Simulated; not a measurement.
Starting structure for Ru on the 1x1 (100) surface of fcc Cu, one in a 2x2 cell, started at the site 'bridge Cu-Cu (span 2.6 Å)'.

```yaml
crystal:
  lattice:
    - [5.13360, 0.00000, 0.00000]
    - [0.00000, 5.13360, 0.00000]
    - [0.00000, 0.00000, 24.50000]
  atoms:
    - { symbol: Cu, position: [0.25000, 0.25000, 0.39086] }
    - { symbol: Cu, position: [0.25000, 0.75000, 0.39086] }
    - { symbol: Cu, position: [0.75000, 0.25000, 0.39086] }
    - { symbol: Cu, position: [0.75000, 0.75000, 0.39086] }
    - { symbol: Cu, position: [0.00000, 0.00000, 0.46272] }
    - { symbol: Cu, position: [0.00000, 0.50000, 0.46272] }
    - { symbol: Cu, position: [0.50000, 0.00000, 0.46272] }
    - { symbol: Cu, position: [0.50000, 0.50000, 0.46272] }
    - { symbol: Cu, position: [0.25000, 0.25000, 0.53728] }
    - { symbol: Cu, position: [0.25000, 0.75000, 0.53728] }
    - { symbol: Cu, position: [0.75000, 0.25000, 0.53728] }
    - { symbol: Cu, position: [0.75000, 0.75000, 0.53728] }
    - { symbol: Cu, position: [0.00000, 0.00000, 0.60914] }
    - { symbol: Cu, position: [0.00000, 0.50000, 0.60914] }
    - { symbol: Cu, position: [0.50000, 0.00000, 0.60914] }
    - { symbol: Cu, position: [0.50000, 0.50000, 0.60914] }
    - { symbol: Ru, position: [0.00000, 0.25000, 0.71281] }
```

The numbers are results of PBE (plane waves to 420 eV, PAW), not measurements.

Slab: 17 atoms, 5.3 Å thick at the start under the adsorbate (thin: gaps and levels are the slab's own); k 6x6x1, smearing 0.1 eV, dipole-corrected; 8 atoms held, the rest relaxed; symmetry of the start imposed; spin-polarised, no spin-orbit, no U, no dispersion correction. Held atoms (counted from 1): 1, 2, 3, 4, 5, 6, 7, 8.

### Question
Which atoms move most when this structure relaxes, how far, and what energy is gained?

### Answer
the energy falls by 0.93 eV. The run ends with a moment of 2.4 μB a cell. At the end it is bonded to 2 Cu. The imposed symmetry keeps Ru over the bridge, so this may be a saddle and not a stable site: metal adatoms on fcc (100) faces usually sit in the fourfold hollow. Moves over a fifth of the largest (Å, atoms counted from 1):

| atom | Δx | Δy | Δz |
|---|---|---|---|
| Ru17 | 0.00 | 0.00 | -0.71 |
| Cu15 | 0.00 | 0.03 | 0.20 |
| Cu16 | 0.00 | -0.03 | 0.20 |

Path of the relaxation:

```tsv
step	E − E_final (eV)	largest force component (eV/Å)
1	0.927	1.949
2	0.516	1.756
3	0.199	0.778
4	0.067	0.361
5	0.028	0.160
6	0.000	0.033
7	0.000	0.004
```
